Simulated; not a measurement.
Bader charge (e) of the atoms of the slab's upper half, from the top down, for a constructed model of the (111) surface of fcc Ni, ferromagnetic, a layer of Si in place of the third plane (bottom of the slab: a bare face, its two planes held).

Method: PBE (plane waves to 420 eV, PAW).

Slab: 6 atoms, 10.0 Å thick at the start (thin: gaps and levels are the slab's own); k 17x17x1, smearing 0.1 eV, dipole-corrected; 2 atoms held, the rest relaxed; symmetry of the start imposed; spin-polarised, ending with about 2.1 μB a cell; orders that need a larger cell were not tried, no spin-orbit, no U. In PBE it lies 0.06 eV a 1x1 cell over the lowest computed structure of the same composition (a layer of Si in place of the second plane).

| atom | depth (Å) | Bader charge (e) |
|---|---|---|
| Ni6 | 0.00 | -0.04 |
| Ni5 | 2.06 | -0.16 |
| Si4 | 3.92 | 0.38 |
